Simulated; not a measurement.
```yaml
crystal:
  lattice:
    - [4.18609, 0.00000, 0.00000]
    - [0.00000, 5.91401, 0.00000]
    - [0.00000, 0.00000, 28.13294]
  atoms:
    - { symbol: Ge, position: [0.00000, 0.99970, 0.00166] }
    - { symbol: Ge, position: [0.50000, 0.24511, 0.99856] }
    - { symbol: Ge, position: [0.50000, 0.48684, 0.07171] }
    - { symbol: Ge, position: [0.00000, 0.73361, 0.07165] }
    - { symbol: Ge, position: [0.00000, 0.98993, 0.14326] }
    - { symbol: Ge, position: [0.50000, 0.23683, 0.14365] }
    - { symbol: Ge, position: [0.50000, 0.48971, 0.21526] }
    - { symbol: Ge, position: [0.00000, 0.73673, 0.21526] }
    - { symbol: Ge, position: [0.00000, 0.98993, 0.28725] }
    - { symbol: Ge, position: [0.50000, 0.23683, 0.28686] }
    - { symbol: Ge, position: [0.50000, 0.48684, 0.35880] }
    - { symbol: Ge, position: [0.00000, 0.73361, 0.35886] }
    - { symbol: Ge, position: [0.00000, 0.99970, 0.42885] }
    - { symbol: Ge, position: [0.50000, 0.24511, 0.43195] }
    - { symbol: Al, position: [0.50000, 0.50945, 0.50223] }
    - { symbol: As, position: [0.00000, 0.75569, 0.50267] }
    - { symbol: Al, position: [0.00000, 0.01546, 0.57338] }
    - { symbol: As, position: [0.50000, 0.25848, 0.57386] }
    - { symbol: Al, position: [0.50000, 0.51316, 0.64459] }
    - { symbol: As, position: [0.00000, 0.75740, 0.64413] }
    - { symbol: Al, position: [0.00000, 0.01299, 0.71526] }
    - { symbol: As, position: [0.50000, 0.25726, 0.71526] }
    - { symbol: Al, position: [0.50000, 0.51316, 0.78593] }
    - { symbol: As, position: [0.00000, 0.75740, 0.78639] }
    - { symbol: Al, position: [0.00000, 0.01546, 0.85714] }
    - { symbol: As, position: [0.50000, 0.25848, 0.85666] }
    - { symbol: Al, position: [0.50000, 0.50945, 0.92829] }
    - { symbol: As, position: [0.00000, 0.75569, 0.92785] }
```

Calculation: PBE (plane waves to 420 eV, PAW). Scalar-relativistic, without spin–orbit coupling; PBE gaps are too small against experiment. Its k-point mesh 8×5×1, Fermi–Dirac width 0.01 eV.

This cell holds two materials in layers. Name them, and give its gap.

A (110) superlattice of 7 layers of Ge and 7 of AlAs (both in the zinc blende type), in-plane lattice that of GaAs strained by +3 %; the cell holds Ge14Al7As7; the substrate's cell, relaxed on its own mesh, departs from cubic by 0.1 %.
The strain of bulk Ge held on this lattice, in plane and along the normal is +2.75 and +2.65 %, then -1.01 % and the strain of bulk AlAs held on this lattice, in plane and along the normal is +3.34 and +3.24 %, then -1.59 %. The PBE gap of the superlattice over the mesh and listed points off it comes out as under 0.05 eV.
